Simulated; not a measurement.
This concerns the formation energy of PtTe2 (P-3m1) from the elements. Reaction: 2 Te (P3₁21) + Pt (fcc) → PtTe2 (P-3m1). The sign is products less reactants. The value is per atom of the solid.

PtTe2 (P-3m1), 3 atoms in the cell; metallic (partly filled levels) with PBE, k-point mesh 12×12×6 on the run's own vectors.
Space group P-3m1 (No. 164); a = 4.053 Å, b = 4.053 Å, c = 5.089 Å, α = 90.00°, β = 90.00°, γ = 120.00°

| atom | site | symmetry | x | y | z |
|---|---|---|---|---|---|
| Te | 2d | 3m. | 0.3333 | 0.6667 | 0.2673 |
| Pt | 1a | -3m. | 0.0000 | 0.0000 | 0.0000 |

Te (P3₁21), 3 atoms in the cell, k-point mesh 12×12×6 on the run's own vectors. Conventional cell: a = b = 4.317 Å, c = 5.967 Å, α = β = 90.00°, γ = 120.00°.

Pt (fcc, Fm-3m), 1 atom in the cell, k-point mesh 26×26×26 on the run's own vectors. Conventional cell: a = b = c = 3.930 Å, α = β = γ = 90.00°.

All numbers come from an electronic-structure code, plane waves with PAW, its PAW set soft_1, cutoff 420 eV. The structures are at rest with PBE+D3(BJ); other levels are single points on them. Neutral cells; Fermi-Dirac smearing of at most 0.10 eV in the solids, energies taken to zero width. The lattices are those relaxed with PBE+D3(BJ), so at other levels the solids can be strained. A dispersion term (D3(BJ), or D4 for r2SCAN) was computed beside these levels and is taken off wherever the name lacks it. Space groups of crystals are read within 0.01 Å. Nuclei at rest; no vibrational terms. The runs are scalar-relativistic, without spin-orbit coupling.

What is the computed value (PBE)?

-0.39 eV/atom, for 2 Te (P3₁21) + Pt (fcc) → PtTe2 (P-3m1).
